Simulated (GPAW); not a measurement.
## σxx against uniaxial strain in rock-salt SrTe (space group 225): C11 (GPAW, PBE)

```xyz
2
Lattice="0.0000 3.3632 3.3632 3.3127 0.0000 3.3632 3.3127 3.3632 0.0000" Properties=species:S:1:pos:R:3 pbc="T T T"
Sr     0.0000     0.0000     0.0000
Te     3.3127     3.3632     3.3632
```

Level of theory: PBE, GPAW PAW datasets PBE (gpaw-data 1.0.1) (plane waves; GPAW 25.7.0). Settings: mode = pw; ecut = 585 eV; xc = PBE; kpts = 10 10 10; mesh shift (steps) = 0 0 0; occupations.name = fermi-dirac; occupations.width = 0.01 eV; nbands = -4; convergence.density = 1e-06 e/electron; convergence.energy = 1e-06 eV/electron; convergence.bands = -2; symmetry.symmorphic = false; symmetry.tolerance = 0.0005; maxiter = 150. The cell above is the first row's. The rows stretch one cube axis (x) by the strain ε and hold the other two. Stress is positive in tension. In all rows fractional positions and the k mesh are held.

| ε (%) | σxx (GPa) |
|---|---|
| -1.5 | -1.21 |
| -1.0 | -0.77 |
| -0.5 | -0.36 |
| 0.0 | 0.03 |
| 0.5 | 0.39 |
| 1.0 | 0.72 |
| 1.5 | 1.04 |
| 2.0 | ? |

Fit σxx of the 7 rows that show it with a parabola. Least squares gives σxx = 0.028 + 0.7486·ε - 0.0505·ε². Residuals (row less fit): -0.001, 0.001, -0.001, 0.002, 0.000, -0.006, 0.003; standard error 0.004 (degrees of freedom: 4). The slope at ε = 0, 0.7486 GPa per cent, gives C11 ≈ 100 × 0.7486 = 75 GPa, for the static lattice.

### Question
Estimate the missing σxx (ε = 2.0); what did the run itself give?

### Answer
σxx = 0.028 + 0.7486 × 2.0 - 0.0505 × 2.0² = 1.323 GPa. The calculation gives 1.34 GPa, 0.017 GPa above the prediction (0.7 % of the range of σxx in the table). The row lies outside the fitted rows, so this is an extrapolation. From the scatter of the fitted rows alone, a prediction at this place has a standard error of 0.007 GPa, so the miss is 2.5 times that.

Carrying the step between the two nearest rows on in a straight line would have given 1.36, off by 0.02; series whose last step already gives the withheld value aren't shown. The reference cell has the volume at which an earlier scan in this program and functional put its minimum by a fit. The runs keep the symmetry of the cell, so they don't test it for distortions. The unstrained cell stands at a pressure of -0.03 GPa, and the constants belong to that pressure. By symmetry this strain leaves no force on the atoms; the largest in the rows is 0.000 eV/Å. Spin-orbit coupling is off. Cutoffs and mesh are single choices, not tested for convergence of this quantity. Series with a scatter that would blur these digits, or in which a gap closes, are not shown. Strain series were run only where this level's volume lies within 10 % of a first guess from the measured size.
